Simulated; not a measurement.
Start of a relaxation of Al-slab on SnS2 (a run towards one local minimum of the spacing) (SnS2 octahedral (1T); layers strained to one cell):

```xyz
40
Lattice="7.3286 0.0000 0.0000 -3.6643 6.3467 0.0000 0.0000 0.0000 30.8230" Properties=species:S:1:pos:R:3 pbc="T T T"
S      1.8321     1.0578     9.0000
S      0.0000     4.2312     9.0000
S      5.4964     1.0578     9.0000
S      3.6643     4.2312     9.0000
Sn     0.0000     0.0000    10.4800
Sn    -1.8321     3.1734    10.4800
Sn     3.6643     0.0000    10.4800
Sn     1.8321     3.1734    10.4800
S      0.0000     2.1156    11.9600
S     -1.8321     5.2889    11.9600
S      3.6643     2.1156    11.9600
S      1.8321     5.2889    11.9600
Al     1.5704     0.3022    14.8600
Al     1.0469     3.0223    14.8600
Al     0.5235     5.7423    14.8600
Al     3.6643     2.1156    14.8600
Al     3.1408     4.8356    14.8600
Al     6.2816     1.2089    14.8600
Al    -1.5704     3.9289    14.8600
Al    -2.6174     5.1378    17.1809
Al     0.5235     1.5111    17.1809
Al     0.0000     4.2312    17.1809
Al     3.1408     0.6045    17.1809
Al     2.6174     3.3245    17.1809
Al     2.0939     6.0445    17.1809
Al     5.2347     2.4178    17.1809
Al     0.0000     0.0000    19.5019
Al    -0.5235     2.7200    19.5019
Al    -1.0469     5.4401    19.5019
Al     2.0939     1.8134    19.5019
Al     1.5704     4.5334    19.5019
Al     4.7112     0.9067    19.5019
Al     4.1878     3.6267    19.5019
Al     1.5704     0.3022    21.8228
Al     1.0469     3.0223    21.8228
Al     0.5235     5.7423    21.8228
Al     3.6643     2.1156    21.8228
Al     3.1408     4.8356    21.8228
Al     6.2816     1.2089    21.8228
Al    -1.5704     3.9289    21.8228
```

These are PBE+D3(BJ) (plane waves to 420 eV, PAW) values and carry that method's errors. Spin–orbit coupling is left out. Its k-point mesh 5×5×1, Fermi–Dirac width 0.05 eV. A dipole correction is on.

Held fixed: the whole cell; x and y of atoms 27, 28, 29, 30, 31, 32, 33, 34, 35, 36, 37, 38, 39, 40 are held; free forces relaxed under 0.02 eV/Å.

Q: What does it relax into, and how much energy is released?

A: The energy falls by 2.790 eV, and the end has space group P3, which the start had and the run cannot lower; the largest move of an atom within the cell is 1.073 Å (Al15).

```xyz
40
Lattice="7.3286 0.0000 0.0000 -3.6643 6.3467 0.0000 0.0000 0.0000 30.8230" Properties=species:S:1:pos:R:3 pbc="T T T"
S      1.8525     1.0178     8.3163
S      0.0000     4.2312     8.2475
S      5.5209     1.0954     8.3163
S      3.6195     4.2336     8.3163
Sn     0.0000     0.0000     9.8232
Sn    -1.8330     3.2240     9.7755
Sn     3.7086    -0.0246     9.7755
Sn     1.7887     3.1473     9.7755
S     -0.3812     2.0871    12.9218
S     -1.6662     5.6333    12.9218
S      3.6643     2.1156    12.7996
S      2.0473     4.9731    12.9218
Al     1.5772     0.1735    15.1480
Al     1.5032     2.9182    13.8945
Al     0.3854     6.1895    13.8945
Al     3.6643     2.1156    15.2704
Al     3.0260     4.8941    15.1480
Al     6.3897     1.2791    15.1480
Al    -1.8887     3.5858    13.8945
Al    -2.5512     5.0787    17.3822
Al     0.5416     1.5980    17.3822
Al     0.0000     4.2312    16.3116
Al     3.1584     0.5257    17.4078
Al     2.5404     3.3486    17.4078
Al     2.0096     6.0168    17.3822
Al     5.2941     2.4724    17.4078
Al     0.0000     0.0000    19.6580
Al    -0.5235     2.7200    19.7008
Al    -1.0469     5.4401    19.7008
Al     2.0939     1.8134    19.7152
Al     1.5704     4.5334    19.7008
Al     4.7112     0.9067    19.7152
Al     4.1878     3.6267    19.7152
Al     1.5704     0.3022    22.0465
Al     1.0469     3.0223    22.0735
Al     0.5235     5.7423    22.0735
Al     3.6643     2.1156    22.0636
Al     3.1408     4.8356    22.0465
Al     6.2816     1.2089    22.0465
Al    -1.5704     3.9289    22.0735
```
